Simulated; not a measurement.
**(Pb,Zr)O2: PbZr7O16**

A 24-atom cell of (Pb,Zr)O2 started in the rutile structure, site fractions Pb 0.125, Zr 0.875, short-range order -0.14 among the nearest mixed sites of the first mixed sublattice (0 is random, a negative value favours unlike neighbours), space group Pmmm at the end, an ordered arrangement that its symmetry holds.

Calculation: PBE (plane waves to 420 eV, PAW). Spin–orbit coupling is left out; with elements this heavy it can move edges by tenths of an eV. Its k-point mesh 4×4×4, Fermi–Dirac width 0.01 eV.

- volume per atom: 13.28 Å³
- O–Zr bonds (within 1.22 times the sum of covalent radii): 2.120 Å on average, from 2.102 to 2.136 (42)
- O–Pb bonds (within 1.22 times the sum of covalent radii): 2.187 Å on average, from 2.171 to 2.196 (6)
- PBE gap over the mesh and listed points off it: 1.49 eV

```
CELL_PARAMETERS angstrom
      4.91547     4.91547     0.00000
     -4.93331     4.93331     0.00000
      0.00000     0.00000     6.56973
ATOMIC_POSITIONS crystal
  Pb 0.00000 0.00000 0.00000
  Zr 0.00000 0.00000 0.50000
  Zr 0.50000 0.50000 0.00000
  Zr 0.50000 0.50000 0.50000
  Zr 0.50000 0.00000 0.25294
  Zr 0.50000 0.00000 0.74706
  Zr 0.00000 0.50000 0.25009
  Zr 0.00000 0.50000 0.74991
  O  0.31224 0.00000 0.00000
  O  0.30641 0.00000 0.50000
  O  0.80656 0.50000 0.00000
  O  0.80560 0.50000 0.50000
  O  0.50000 0.30615 0.25009
  O  0.50000 0.30615 0.74991
  O  0.00000 0.80118 0.25905
  O  0.00000 0.80118 0.74095
  O  0.50000 0.69385 0.25009
  O  0.50000 0.69385 0.74991
  O  0.00000 0.19882 0.25905
  O  0.00000 0.19882 0.74095
  O  0.68776 0.00000 0.00000
  O  0.69359 0.00000 0.50000
  O  0.19344 0.50000 0.00000
  O  0.19440 0.50000 0.50000
```
